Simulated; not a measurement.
Consider the following.

End structure of the (10-11) surface of beta Ge3N4 in its 1x1 cell (cut with top plane N, bottom plane N), outermost plane spacing 0.29 Å in the ideal cut (in the relaxation 2 Ge–Ge, 2 Ge–N bonds formed):

```xyz
70
Lattice="8.1295 0.0000 0.0000 -4.0647 7.6983 0.0000 0.0000 0.0000 30.0000" Properties=species:S:1:pos:R:3 pbc="T T T"
N     -2.8643     5.2258     8.0729
Ge     3.6727     4.7941     8.6693
N      3.1162     0.1599     8.7973
N      3.8341     2.9352     8.8286
N      0.9307     2.6681     8.9959
Ge     0.7374     6.9833     9.4237
Ge    -1.9073     6.2951     9.1714
Ge     5.4250     2.5051     9.5786
Ge     2.4271     1.7798     9.4413
N      2.5759     5.9309     9.6376
N     -0.2169     5.4589     9.3682
N      5.6290     0.7915    10.1709
Ge     0.2217     3.8369    10.1662
N     -1.5987     3.4649    10.6300
N     -2.7326     6.7008    10.8483
Ge     3.6696     6.0987    11.1821
N      2.6828     1.6982    11.3441
N      3.9538     4.3502    11.8263
N      0.9638     4.1533    11.8900
Ge     5.5071     0.5205    12.0370
Ge     2.3084     0.0283    12.0468
Ge     5.6723     3.7648    12.2470
Ge     2.5224     3.2494    12.3122
N      2.8935     7.1669    12.4819
N     -0.0053     7.0425    12.2001
N      5.5354     2.0694    13.0288
Ge     0.2142     5.3790    13.0484
N     -1.5366     4.8426    13.4247
N      1.4759     0.2356    13.7107
Ge     3.8251     7.3151    14.0729
N      2.5770     2.9963    14.1601
N      4.0428     5.6283    14.7993
N      1.0668     5.5522    14.7021
Ge     5.5527     1.7496    14.8511
Ge     2.3698     1.3114    14.9183
Ge    -2.3698     4.9872    15.0817
Ge     2.5767     4.5490    15.1489
N      7.0626     0.7465    15.2979
N      4.0867     0.6704    15.2007
N      5.5524     3.3023    15.8399
Ge     0.2396     6.6818    15.9271
N     -1.4759     6.0630    16.2893
N      1.5366     1.4561    16.5753
Ge    -0.2142     0.9196    16.9516
N      2.5941     4.2292    16.9712
N      4.0700     6.9545    17.7999
N      1.1712     6.8300    17.5181
Ge     5.6071     3.0492    17.6878
Ge     2.4572     2.5338    17.7530
Ge    -2.3084     6.2703    17.9532
Ge     2.6223     5.7782    17.9630
N      7.1657     2.1453    18.1100
N      4.1757     1.9485    18.1737
N      5.4466     4.6004    18.6559
Ge     4.4598     0.1999    18.8179
N     -1.3321     7.2962    19.1517
N      1.5987     2.8338    19.3700
Ge    -0.2217     2.4617    19.8338
N      2.5004     5.5072    19.8291
N      0.2169     0.8398    20.6318
N      5.5535     0.3677    20.3624
Ge     5.7023     4.5189    20.5587
Ge     2.7045     3.7935    20.4214
Ge    -2.1574     7.7018    20.8286
Ge     3.3273     7.0137    20.5763
N     -0.9307     3.6306    21.0041
N      4.2953     3.3635    21.1714
N     -3.1162     6.1387    21.2027
Ge     4.4567     1.5045    21.3307
N      2.8643     1.0728    21.9271
```

Slab: 70 atoms, Ge30N40, 13.9 Å thick at the start; k 4x4x1, smearing 0.025 eV, dipole-corrected; single point; on the structure that PBE left under its start's symmetry; no spin, no spin-orbit, no U.

Task: What highest filled level below the top vacuum level does r2SCAN, at the PBE geometry give?

Result: 6.32 eV

Task: Estimate the gap of the slab on its k-mesh that r2SCAN, at the PBE geometry returns for this input.

Result: 1.19 eV

Task: What ionisation potential (bulk valence edge below the top vacuum level) does r2SCAN, at the PBE geometry give?

Result: 6.53 eV

Task: Estimate the surface energy (mean of both faces) that r2SCAN, at the PBE geometry returns for this input.

Result: 2.27 J/m²
